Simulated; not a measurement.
The parent structure is ZnGeP₂ in the chalcopyrite structure (space group I-42d, No. 122).

```
ZnGeP2
1.0
   -2.74998     2.74998     5.42257
    2.74998    -2.74998     5.42257
    2.74998     2.74998    -5.42257
Zn Ge P
2 2 4
Direct
  0.75000   0.25000   0.50000
  0.00000   0.00000   0.00000
  0.25000   0.75000   0.50000
  0.50000   0.50000   0.00000
  0.12831   0.12500   0.50331
  0.62169   0.62500   0.49669
  0.37500   0.87169   0.99669
  0.87500   0.37831   0.00331
```

Cartesian axes are those of the cell as printed.

Method: Kohn–Sham DFT with the PBE functional, run with PAW and 420 eV plane waves, no spin-orbit coupling, earlier PAW set.

Base values:

```
Item                            Result
-----------------------------  -------
Shortest interatomic distance  2.360 Å
```

Now apply this change: tensor shear ε_yz = +0.96 % (engineering shear γ = 0.0192); the atoms relax in the strained cell.

Task: Estimate the effect on the energy relative to the base, stress and shortest interatomic distance.

Result: The energy grows by 1.5 meV/atom; the stress (xx, yy, zz, yz, xz, xy; compression positive) comes out as (0.00, 0.02, 0.02, -1.21, 0.00, 0.00) GPa; the shortest interatomic distance falls by 0.007 Å, from 2.360 Å to 2.353 Å.

No phonon test of stability was made.
